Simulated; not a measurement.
## BN, response to strain

The reference is BN in the zinc blende structure (space group F-43m, No. 216; a = 3.6247 Å). Axes: x, y, z lie along the cube axes.

Strains are applied to the cell and any free atomic positions relax.

The values are results of PBE, without spin-orbit coupling, not measurements.

```json
[
 {"uniaxial strain ε_zz (%)": "-3", "band gap (eV)": "3.95"},
 {"uniaxial strain ε_zz (%)": "-2.5", "band gap (eV)": "?"},
 {"uniaxial strain ε_zz (%)": "-1.5", "band gap (eV)": "4.21"},
 {"uniaxial strain ε_zz (%)": "-1", "band gap (eV)": "4.29"},
 {"uniaxial strain ε_zz (%)": "-0.5", "band gap (eV)": "4.38"},
 {"uniaxial strain ε_zz (%)": "0", "band gap (eV)": "4.46"}
]
```

### Question
Fit E_g = E₀ + Dε (ε in %) to the rows shown and predict the withheld row.

### Answer
Least squares on the printed values gives E₀ = 4.46 eV, D = 170 meV per % of strain (largest residual 0.00 eV); this predicts 4.04 eV, and the run gives 4.04 eV, in agreement.

Whether these cells are dynamically stable was not tested.
